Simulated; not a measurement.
## CoPdO2: response to strain

The parent structure is CoPdO2 (space group R-3m, No. 166; a = 2.862 Å, c = 17.853 Å (hexagonal axes); not spin-polarised; relaxed with 0.1 eV smearing). Axes: x lies along a and z along c of the hexagonal cell.

Strains are applied to the cell and any free atomic positions relax; under biaxial strain the out-of-plane vector relaxes too.

Levels (PAW): PBE (420 eV, spin-orbit coupling left out); r2SCAN (500 eV, no SOC).

The base cell above is that of PBE; each level relaxes its own structures.

Notes on the quantities. pressure: mean of the normal stresses, compression positive.

| case | pressure, PBE | pressure, r2SCAN |
|---|---|---|
| biaxial strain +1.00 %, plane normal [001], relaxed out of plane | -2.2 GPa | -2.7 GPa |
| isotropic strain −3.53 % | 29.0 GPa | 32.9 GPa |
| isotropic strain −3.19 % | 25.4 GPa | 28.9 GPa |
| isotropic strain −1.51 % | 10.5 GPa | 12.0 GPa |
| isotropic strain +1.13 % | -6.3 GPa | -7.3 GPa |
| uniaxial strain ε_xx = −4.94 % | 10.5 GPa | 11.8 GPa |
| uniaxial strain ε_yy = +0.36 % | -0.6 GPa | -0.7 GPa |
| uniaxial strain ε_zz = +4.15 % | -8.5 GPa | -10.0 GPa |

The two levels differ by at most about 3.9 GPa. Near ties aside, they put the cases in the same order.

No phonon test of stability was made. Starting moments died away, wholly or in part, for the base; another magnetic solution may exist. No Hubbard U is applied and the magnetic state is the run's own (CoPdO2 not spin-polarised; CoPdO2 non-magnetic); small cells can't hold the antiferromagnetic order that many such compounds have, so gaps and moments can be off. All final runs are without spin polarisation. An odd electron count without spin: CoPdO2.
